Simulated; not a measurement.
Take MgS in the rock salt structure (space group Fm-3m, No. 225; a = 5.1551 Å) as the base. Axes: x, y, z lie along the cube axes.

Now apply this change: uniaxial stress, 3 GPa tension along z, with the cell and atoms free to relax against it.

Levels (PAW): PBE-D3(BJ) (420 eV, no spin-orbit coupling); HSE06 (420 eV, no spin-orbit coupling).

The geometry is relaxed with PBE-D3(BJ).

- PBE-D3(BJ) lowest conduction level above the VBM at special points: X 2.70 eV; M 2.85 eV; Γ 3.76 eV

### Question
What does HSE06 give at this geometry for the lowest conduction level above the VBM at special points?

### Answer
The lowest conduction level above the VBM at special points becomes X 3.71 eV; M 3.87 eV; Γ 4.86 eV (PBE-D3(BJ): X 2.70 eV; M 2.85 eV; Γ 3.76 eV).

Single points use the geometry relaxed with PBE-D3(BJ). The hybrid gap comes from the SCF mesh plus the semilocal run's edge points and a few special points and is an upper bound. The levels and masses belong to the bands next to the band gap. Load acts through the strain it causes; cell and atoms are relaxed under it. Beyond what the load breaks, stability against distortions was not tested. The base started in Pnma and relaxed to Fm-3m at this level. k-point labels follow each cell's own Brillouin zone.
